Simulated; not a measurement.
End structure of the (100) surface of tetragonal CuAl2 in its 1x1 cell (cut with top plane 2 Cu, bottom plane 2 Cu), outermost plane spacing 0.96 Å in the ideal cut (one of several cuts of this face), with 2 Cu a cell over the bulk's ratio:

```
CELL_PARAMETERS angstrom
      4.88239     0.00000     0.00000
      0.00000     6.05291     0.00000
      0.00000     0.00000    28.50000
ATOMIC_POSITIONS crystal
  Cu 0.75000 0.50000 0.29620
  Cu 0.25000 0.50000 0.29620
  Al 0.00000 0.85274 0.31989
  Al 0.50000 0.14726 0.31989
  Al 0.00000 0.33366 0.36326
  Al 0.50000 0.66634 0.36326
  Cu 0.25000 0.00000 0.39425
  Cu 0.75000 0.00000 0.39425
  Al 0.50000 0.33535 0.42791
  Al 0.00000 0.66465 0.42791
  Al 0.50000 0.84244 0.46655
  Al 0.00000 0.15756 0.46655
  Cu 0.75000 0.50000 0.50000
  Cu 0.25000 0.50000 0.50000
  Al 0.00000 0.84244 0.53345
  Al 0.50000 0.15756 0.53345
  Al 0.00000 0.33535 0.57209
  Al 0.50000 0.66465 0.57209
  Cu 0.25000 0.00000 0.60575
  Cu 0.75000 0.00000 0.60575
  Al 0.50000 0.33366 0.63674
  Al 0.00000 0.66634 0.63674
  Al 0.50000 0.85274 0.68011
  Al 0.00000 0.14726 0.68011
  Cu 0.75000 0.50000 0.70380
  Cu 0.25000 0.50000 0.70380
```

Model: 26-atom slab, Al16Cu10, 12.1 Å thick at the start, 8x6x1 mesh, Fermi-Dirac 0.1 eV, dipole correction, all atoms relaxed; start symmetry kept, larger cells not searched; no spin, no spin-orbit, no U.

Q: Give the work function of the top face at the level PBE.

A: 4.30 eV
